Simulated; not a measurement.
System: 1T (CdI2-type) FeI2. Method: HSE06 (plane waves, PAW).

Numerical settings: plane-wave cutoff 500 eV, 6×6×4 k mesh (along the axes of the cell as run), gaussian smearing 0.02 eV, spin-polarised start, scalar-relativistic PAW data made under PBE.

Cell (relaxed with r²SCAN):

```
FeI2
1.0
    4.06466     0.00000     0.00000
   -2.03233     3.52010     0.00000
    0.00000     0.00000     7.05556
Fe I
1 2
Direct
  0.00000   0.00000   0.00000
  0.33333   0.66667   0.22794
  0.66667   0.33333   0.77206
```

Q: Give the computed magnetic moment (largest site, within a sphere).

A: 
- magnetic moment (largest site, within a sphere) = 3.65 μB

Note: the magnetic order was assumed to be ferromagnetic (one Fe per cell), not searched for or taken from measurement; the run ended in a state without a gap, though FeI2 is an insulator, so a lower state with another filling of the Fe d orbitals may exist; the cell comes from a level without a dispersion term, which matters for the spacing of layers, chains or molecules; cell and atoms aren't relaxed at this level (largest force 0.10 eV/Å, pressure -0.4 GPa); the cell has widely spaced layers and the level no dispersion term, so their spacing and the moduli can rest on weak binding.

Moments are spin moments.

Spin–orbit coupling is not included.

The computed numbers hold no vibrational or temperature effects.

The result took around 10 core-minutes (rough).
